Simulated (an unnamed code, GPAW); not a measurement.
A GPAW input for a self-consistent single point of Al₃Cu (P4/mmm, 4 atoms in the cell) (DFT PBEsol, plane waves, GPAW PAW datasets PBEsol (made by gpaw-setup)):

```python
from ase import Atoms
from ase.units import GPa
from gpaw import GPAW, PW, FermiDirac

atoms = Atoms(['Al', 'Al', 'Al', 'Cu'],
              cell=[[2.798970, 0.000000, 0.000000],
                    [0.000000, 2.798970, 0.000000],
                    [0.000000, 0.000000, 7.568999]],
              scaled_positions=[[0.000000, 0.000000, 0.500000],
                                [0.500000, 0.500000, 0.226120],
                                [0.500000, 0.500000, 0.773880],
                                [0.000000, 0.000000, 0.000000]],
              pbc=True)

calc = GPAW(mode=PW(850),
            xc='PBEsol',
            kpts={'size': (15, 15, 6), 'gamma': True},
            occupations=FermiDirac(0.1),
            nbands=-10,
            convergence={'density': 1e-05},
            symmetry={'symmorphic': False, 'tolerance': 0.0005},
            maxiter=100,
            txt='-')

atoms.calc = calc

energy = atoms.get_potential_energy()
print('Energy (eV):', round(energy, 6))
forces = atoms.get_forces()
print('Forces (eV/Ang):')
print(forces.round(5))
stress = atoms.get_stress()
print('Stress (GPa, Voigt):', (stress / GPa).round(4))
```

Problem. Give the unnamed-code input for the same structure, mesh, smearing and functional.

Solution. One input that does it (others would too):

Unnamed-code input:
```yaml
crystal:
  lattice:
    - [2.798970, 0.000000, 0.000000]
    - [0.000000, 2.798970, 0.000000]
    - [0.000000, 0.000000, 7.568999]
  atoms:
    - { symbol: Al, position: [0.000000, 0.000000, 0.500000] }
    - { symbol: Al, position: [0.500000, 0.500000, 0.226120] }
    - { symbol: Al, position: [0.500000, 0.500000, 0.773880] }
    - { symbol: Cu, position: [0.000000, 0.000000, 0.000000] }
kpoints:
  mp_grid: { grid: [15, 15, 6] }
hamiltonian:
  xc: pbesol
  pseudopotentials: { paw: { folder: ./paw }, kind: paw }
scf:
  occupations: { method: fermi_dirac, width: 0.1 }
output:
  forces: true
  eigenvalues: true
  stress: true
```

Basis, cutoffs, solver keys and any potentials are the target program's own. This input uses DFT, PBEsol, plane waves, PAW files made with PBE.

The starting cell comes from a database of computed structures (which also holds hypothetical and non-ambient phases and stackings), without a prior relaxation at this level. Its lattice was rescaled by a random factor within 2.5 % of one.
